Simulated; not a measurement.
Consider a (001) superlattice of 2 unit cells of SrTiO3 and 6 of PbTiO3 (both in the cubic perovskite type), in-plane lattice that of SrTiO3; the cell holds Sr2O24Ti8Pb6 (PbTiO3 held in this type, which need not be the stable form; untilted and non-polar, as the cell's symmetry holds it, where a distortion can lie lower).

All values below come from PBE (plane waves to 420 eV, PAW). No spin–orbit coupling; the runs are not spin-polarised; with elements this heavy it can move edges by tenths of an eV. Its k-point mesh 6×6×1, Fermi–Dirac width 0.01 eV.

Predict its period and gap.


| Item | Value |
|---|---|
| period | 31.82 Å |
| in-plane lattice vector | 3.936 Å |
| strain of bulk PbTiO3 held on this lattice, in plane and along the normal | -0.76 %, then +0.65 % |
| PBE gap of the superlattice over the mesh and listed points off it | 1.67 eV |
